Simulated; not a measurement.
We consider rutile VO2 (high-temperature phase), described by r²SCAN (PAW).

Run with plane-wave cutoff 560 eV, 12×12×20 k mesh (along the axes of the cell as run), Fermi–Dirac smearing 0.05 eV, spin-polarised with parallel moments, scalar-relativistic PAW data made under PBE.

Shape and atoms are relaxed at each volume.

Pressure at four volumes; x = ln(V/9.723 Å³). One pressure is withheld.

```json
[
 {"V (Å³/atom)": "9.334", "x": "-0.0408", "P (GPa)": "11.16"},
 {"V (Å³/atom)": "9.723", "x": "0.0000", "P (GPa)": "0.00"},
 {"V (Å³/atom)": "9.918", "x": "0.0199", "P (GPa)": "-4.53"},
 {"V (Å³/atom)": "10.112", "x": "0.0392", "P (GPa)": "?"}
]
```

Question: Pass a parabola P(x) through the three rows shown, estimate the bulk modulus and its pressure derivative near zero pressure, and predict the withheld pressure.

Answer: Slopes between the rows: (0.00 − (11.16))/(0.0000 − (-0.0408)) = -273.53 and (-4.53 − (0.00))/(0.0199 − (0.0000)) = -227.64 GPa. Their difference over the span 0.0607 is c = 45.89/0.0607 = 756.0 GPa, so P(x) = 11.16 + (-273.53)(x − (-0.0408)) + 756.0 (x − (-0.0408))(x − (0.0000)). At the middle row B = −dP/dx = −[-273.53 + 756.0 × 0.0408] = 242.7 GPa, and B′ = dB/dP = 2c/B = 6.2. At x = 0.0392 the parabola gives -8.35 GPa; the run gives -8.36 GPa. The Birch–Murnaghan fit to the energies at all volumes has B0 = 242 GPa and B′ = 6.2.

Note: the magnetic order was assumed, not searched for or taken from measurement; symmetry holds this phase in the static calculation, where it need not be a minimum; the relaxation could not lower the start's symmetry, so the cell can be a saddle point above a distorted one; functionals without U or exact exchange can leave correlated insulators metallic, so the missing gap need not be real.
